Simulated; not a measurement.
For Ta2Si (I4/mcm, No. 140, 6 atoms in the cell; start mp-2783), PBE-D3(BJ) (plane waves, PAW) gives:

```
Property                         Result
------------------------------  -------
equilibrium lattice constant a  6.135 Å
lattice parameter c             5.031 Å
```

### Question
What does r²SCAN+rVV10 (PAW) give for the same quantities?

### Answer

- lattice constant a: 6.155 Å (grows by 0.3 %)
- lattice parameter c: 5.038 Å (increases by 0.1 %)

Changes are worked out from the printed values.

Unless a cell is named, each level is at its own relaxed cell (PBE-D3(BJ) 15.78, r²SCAN+rVV10 15.91 Å³/atom).

Levels without +SOC leave out spin–orbit coupling, which shifts energies and cells of such heavy elements.

Caveats: the relaxation could not lower the start's symmetry, so the cell can be a saddle point above a distorted one (PBE-D3(BJ), r²SCAN+rVV10). The program's density-functional and Hartree–Fock values are scalar-relativistic unless marked +SOC, with PAW data made under PBE.

A start named mp-… is a Materials Project structure, which need not be a measured phase.
